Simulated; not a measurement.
Carrier properties of InP under load (space group R3m)

Consider the following.

```yaml
crystal:
  lattice:
    - [0.06487, 2.94426, 2.94426]
    - [2.94426, 0.06487, 2.94426]
    - [2.94426, 2.94426, 0.06487]
  atoms:
    - { symbol: In, position: [0.00196, 0.00196, 0.00196] }
    - { symbol: P, position: [0.24804, 0.24804, 0.24804] }
```

Method: PBE with spin-orbit coupling, rigid bands (plane waves, PAW). Condition of this run: biaxial stress in (111) of 3 GPa (compression positive) (the target of the relaxation). Geometry: cell and atoms relaxed with PBEsol, then loaded as said.

| Property | Value |
|---|---|
| band gap | 0.68 eV |
| electron conductivity mass (300 K, dilute) | 0.074 mₑ |
| hole conductivity mass (300 K, dilute) | 0.45 mₑ |
| effective density of states N_c (300 K) | 4.6e17 cm⁻³ |
| effective density of states N_v (300 K) | 1.1e19 cm⁻³ |
| density-of-states mass, electrons | 0.069 mₑ |
| density-of-states mass, holes | 0.57 mₑ |
| Seebeck coefficient, n-type 1e19 cm⁻³, 300 K | -51 μV/K |
| Seebeck coefficient, p-type 1e19 cm⁻³, 300 K | 283 μV/K |
| best p-type power factor at 300 K for τ = 10 fs (best axis; densities from 1e16 to 1e21 cm⁻³ tried, whether or not they can be reached) | 9.3 μW/(cm·K²) at 1e20 cm⁻³ |

Rigid bands; masses and Seebeck coefficients take one relaxation time τ for all states and one kind of carrier; polarons and phonon drag are left out. Geometry: cell and atoms relaxed with PBEsol.
